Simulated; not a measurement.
**Mg2Sn: pressure −2 GPa**

Take Mg$_{2}$Sn (space group Fm-3m, No. 225; a = 6.664 Å) as the base.

Now apply this change: a negative pressure, −2 GPa.

Level of theory: DFT with LDA, PAW potentials and a 420 eV plane-wave cutoff, without spin-orbit coupling. Settings: 12×12×12 k-points, 0.05 eV Fermi–Dirac smearing.

| quantity | base | changed | shift |
|---|---|---|---|
| volume per atom | 24.66 Å³ | 25.86 Å³ | +1.20 Å³ |
| shortest interatomic distance | 2.886 Å | 2.932 Å | +0.046 Å |
| enthalpy H = E + PV relative to the base's energy | – | -0.31 eV/atom | – |
| band gap | zero | zero | – |

Final structure:

```xyz
3
Lattice="0.0000 3.3853 3.3853 3.3853 0.0000 3.3853 3.3853 3.3853 0.0000" Properties=species:S:1:pos:R:3 pbc="T T T"
Mg     1.6926     1.6926     1.6926
Mg     5.0779     5.0779     5.0779
Sn     0.0000     0.0000     0.0000
```

Load acts through the strain it causes; cell and atoms are relaxed under it. No phonon test of stability was made.
